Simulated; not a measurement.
The reference is SnSe in the rock salt structure (space group Fm-3m, No. 225; a = 6.061 Å; a model cell). Axes: x, y, z lie along the cube axes.

Calculations: Kohn–Sham DFT with the PBE functional, run with PAW and 420 eV plane waves, scalar-relativistic without spin-orbit coupling.

Strains are applied to the cell and any free atomic positions relax; under stress the whole cell relaxes.

One change was made to it. Results:

```tsv
quantity	base	after
energy relative to the base (free energy F)	0 meV/atom	+3.4 meV/atom
shortest interatomic distance	303.0 pm	302.6 pm
```

Question: Name the change that was made.
(A) uniaxial stress, 2 GPa tension along x
(B) tensor shear ε_xy = −2.93 %
(C) tensor shear ε_xz = +3.08 %

Answer: A, uniaxial stress, 2 GPa tension along x. For comparison, the energy relative to the base in the other runs: tensor shear ε_xy = −2.93 % gives +5.5 meV/atom; tensor shear ε_xz = +3.08 % gives +6.1 meV/atom.

A case with no gap was solved on a k-mesh chosen for an insulator, which is coarse for it. Stability under load was not tested beyond the relaxation. The base started in P3_121 and relaxed to Fm-3m at this level. The final runs are not spin-polarised.
